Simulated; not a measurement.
We consider cubic perovskite CsPbF₃, described by RPBE (PAW).

Numerical settings: plane-wave cutoff 520 eV, scalar-relativistic PAW data made under PBE.

Cell (relaxed at this level):

```
CsPbF3
1.0
    5.00725     0.00000     0.00000
    0.00000     5.00725     0.00000
    0.00000     0.00000     5.00725
Cs Pb F
1 1 3
Direct
  0.00000   0.00000   0.00000
  0.50000   0.50000   0.50000
  0.50000   0.00000   0.50000
  0.00000   0.50000   0.50000
  0.50000   0.50000   0.00000
```

### Question
Give the computed bulk modulus and pressure derivative B′ of the bulk modulus.

### Answer

- bulk modulus: 32.5 GPa
- pressure derivative B′ of the bulk modulus: 4.7

Note: the cell is over a tenth larger than the published one: the level's own overestimate first of all, though another phase or state, or a fault of the published cell, is possible.

Spin–orbit coupling is not included; it can shift volumes and moduli of such heavy elements.

Cost on a shared machine: about 120 core-seconds (a rough figure).

The program is a quantum-chemistry and plane-wave code.
